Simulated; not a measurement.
Stacking variants in Bi2Te3

Base system: Bi2Te3 in the Bi2Te3 type structure (space group R-3m, No. 166; a = 4.395 Å, c = 31.384 Å (hexagonal axes)).

Each stacking is fully relaxed; shifts [u, v] are in units of the layer's in-plane vectors (at 120° in hexagonal layers), while a₁, a₂ are such vectors taken at 60°.

All numbers come from DFT with r2SCAN+rVV10, PAW potentials and a 500 eV plane-wave cutoff, scalar-relativistic without spin-orbit coupling.

Candidates:
(a) two layers a cell, second shifted by (a₁+a₂)/3, start P-3m1
(b) one layer a cell, next layer shifted by [0, 0], start P-3m1
(c) two layers a cell, second turned by 180° and shifted by (a₁+a₂)/3, start P6_3mc
(d) two layers a cell, second turned by 180° and shifted by [0, 0], start P6_3/mmc

For the base:

| Item | Result |
|---|---|
| Band gap | 0.68 eV |

Task: Order them by band gap, lowest first.

Result: (c) two layers a cell, second turned by 180° and shifted by (a₁+a₂)/3, start P6_3mc (0.78 eV), (a) two layers a cell, second shifted by (a₁+a₂)/3, start P-3m1 (0.84 eV), (b) one layer a cell, next layer shifted by [0, 0], start P-3m1 (0.87 eV), (d) two layers a cell, second turned by 180° and shifted by [0, 0], start P6_3/mmc (1.00 eV)

Spin-orbit coupling, missing from the scalar runs, can matter with Bi and Te. Whether these cells are dynamically stable was not tested.
